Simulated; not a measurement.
## Te on a O site (surface) in a 2x2 cell of the 1x1 (10-10) surface of wurtzite ZnO (cut with top plane O + Zn)

Host crystal: wurtzite ZnO, with a band gap (PBE, scalar-relativistic without spin-orbit coupling).

Method: PBE (plane waves to 420 eV, PAW).

Model: 64-atom slab, 9.4 Å thick at the start (thin: gaps and levels are the slab's own), 3x2x1 mesh, Fermi-Dirac 0.01 eV, dipole correction, 12 atoms held, the rest relaxed; symmetry of the start imposed; no spin, no spin-orbit, no U.

```yaml
formation energy against ½ O2(g), trigonal Te: 1.70 eV
change_of_the_step_from_the_bottom_to_the_top_vacuum_level_against_the_clean_slab: 0.12 eV
energy_released_by_relaxation: 11.48 eV
largest_move_of_a_host_atom: 1.24 Å
caution: at least one host atom moves by more than 1 Å, so the formation energy includes a strong rearrangement of the host with Te in place
```
